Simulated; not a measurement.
```
CELL_PARAMETERS angstrom
      3.94330     0.00000     0.00000
      0.00000     3.94330     0.00000
      0.00000     0.00000     3.99141
ATOMIC_POSITIONS crystal
  K  0.50000 0.50000 0.49541
  Nb 0.00000 0.00000 0.00810
  O  0.50000 0.00000 0.97643
  O  0.00000 0.50000 0.97643
  O  0.00000 0.00000 0.47842
```

Computed with PBEsol with spin-orbit coupling, rigid bands (plane waves, PAW). Condition of this run: hydrostatic pressure 5 GPa (the target of the relaxation). How the cell was made: cell and atoms relaxed with PBEsol, then loaded as said. The phase is tetragonal KNbO₃ (P4mm); at room temperature and ambient pressure the crystal is orthorhombic, so 300 K sets only the carriers' distribution here.

Task: What conductivity effective mass do dilute electrons have at 300 K?

Result: 0.27 (x), 0.27 (y), 9.5 (z) mₑ.

Task: Predict the hole conductivity mass (n e² τ/σ) at 300 K, by direction if it differs.

Result: 1.17 (x), 1.17 (y), 23 (z) mₑ.

Task: And the band gap?

Result: 1.60 eV at this level; semilocal functionals usually fall short of the measured gap.

Rigid bands, one relaxation time for all states, no polarons.
